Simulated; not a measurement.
Consider CdIn2Te4 (space group I-4, No. 82; a = 6.2338 Å, c = 12.4200 Å). Axes: x, y, z lie along a, b, c of the conventional cell.

Level of theory: PBEsol, PAW, 420 eV (no spin-orbit coupling).

The change: uniaxial strain ε_zz = −1.50 %, all other strain components held at zero, atoms relaxed at fixed cell.

Q: Predict the stress tensor and what it implies for the stiffness.

A: Stress of the strained cell less that of the base (GPa, compression positive):
```
   0.34    0.00    0.00
   0.00    0.34    0.00
   0.00    0.00    0.61
```

Then −Δσ_ii/ε with ε = -0.0150 gives secant stiffness values (nonlinear terms included at this strain): C33 ≈ 41 GPa, C13 ≈ 23 GPa and C23 ≈ 23 GPa.

Whether these cells are dynamically stable was not tested.
